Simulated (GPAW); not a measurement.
Short convergence ladders for zinc-blende InN (not the stable wurtzite phase; R3m because one atom is displaced, 2 atoms in the cell)

```xyz
2
Lattice="0.0000 2.4775 2.4775 2.4775 0.0000 2.4775 2.4775 2.4775 0.0000" Properties=species:S:1:pos:R:3 pbc="T T T"
In     0.0289     0.0289     0.0289
N      1.2388     1.2388     1.2388
```

Base method: LDA (Perdew-Wang 92), GPAW PAW datasets LDA (gpaw-data 1.0.1) (plane waves; GPAW 25.7.0).

Base settings: mode = pw; ecut = 950 eV; xc = LDA; kpts = 4 4 4; mesh shift (steps) = 0 0 0; occupations.name = fermi-dirac; occupations.width = 0.02 eV; nbands = -4; convergence.bands = -2; symmetry.symmorphic = false.

The count of work is k-points × plane waves × bands × iterations; it is no time. Core times come from one kind of shared machine, to one figure; runs under 30 s give none.

**The k-point mesh**

Moved along: nbands, convergence.bands.

The second cell is the first with its lattice scaled by 0.98.

Only quantities that move along the ladder and can be compared are tabulated.

| kpts | free energy less the last step's (meV/atom) | energy of the compressed cell less the first (meV/atom) | largest difference of a force vector from the last step's (eV/Å) | count of work / last |
|---|---|---|---|---|
| 2 2 2 | 661.83 | 37.59 | 0.008 | 0.024 |
| 4 4 4 | 29.95 | 16.80 | 0.008 | 0.077 |
| 5 5 5 | 8.64 | 15.72 | 0.005 | 0.093 |
| 7 7 7 | 1.15 | 15.27 | 0.004 | 0.25 |
| 11 11 11 | 0.03 | 15.12 | 0.000 | 0.77 |
| 12 12 12 | 0.00 | 15.11 | 0.000 | 1.0 |

Coarsest kpts that holds the energy of the compressed cell less the first within 1 meV/atom of the last step, with all finer ones: 5 5 5, at 0.093 of the last step's count of work; the step before is off by 1.7 meV/atom.

Coarsest kpts that holds the free energy within 5 meV/atom of the last step, with all finer ones: 7 7 7, at 0.25 of the last step's count of work; the step before is off by 8.6 meV/atom.

The energy difference between the two cells stays within 1 meV/atom of the last step's from 5 5 5 on, the total only from 11 11 11 on: much of the error is common to both cells and cancels.

**The k-point mesh at a smearing width of 0.3 eV**

In this ladder: occupations.width = 0.3 eV; nbands = -6; convergence.bands = default.

Only quantities that move along the ladder and can be compared are tabulated.

```tsv
kpts	free energy less the last step's (meV/atom)	count of work / last	core time / last (rough)
4 4 4	21.14	0.013	–
6 6 6	1.18	0.031	–
9 9 9	0.03	0.083	0.1
13 13 13	0.00	0.23	0.4
15 15 15	0.00	0.34	0.4
22 22 22	0.00	1.0	1
```

Coarsest kpts that holds the free energy within 1 meV/atom of the last step, with all finer ones: 9 9 9, at 0.083 of the last step's count of work and about 0.1 of the last step's time; the step before is off by 1.2 meV/atom.

**The mesh under tetrahedron occupations**

In this ladder: occupations.name = improved-tetrahedron-method; occupations.width = default; nbands = -6; convergence.bands = default.

Only quantities that move along the ladder and can be compared are tabulated.

| kpts | free energy less the last step's (meV/atom) | count of work / last | core time / last (rough) |
|---|---|---|---|
| 5 5 5 | 8.91 | 0.020 | – |
| 6 6 6 | 3.11 | 0.038 | – |
| 7 7 7 | 1.26 | 0.046 | – |
| 11 11 11 | 0.10 | 0.16 | 0.2 |
| 14 14 14 | 0.02 | 0.32 | 0.4 |
| 21 21 21 | 0.00 | 1.0 | 1 |

Coarsest kpts that holds the free energy within 0.5 meV/atom of the last step, with all finer ones: 11 11 11, at 0.16 of the last step's count of work and about 0.2 of the last step's time; the step before is off by 1.3 meV/atom.

On the base run: the starting cell has typed, rounded lattice constants, without a prior relaxation at this level. Its lattice was rescaled by up to half a per cent. One atom was moved a little off its site on purpose. The run gives no clean gap (levels at the Fermi energy touch, overlap or are partly filled at this smearing), which alone does not show that the compound is a metal. Without a gap this mesh is coarse (it stands for a supercell whose shortest vector is 14 Å).
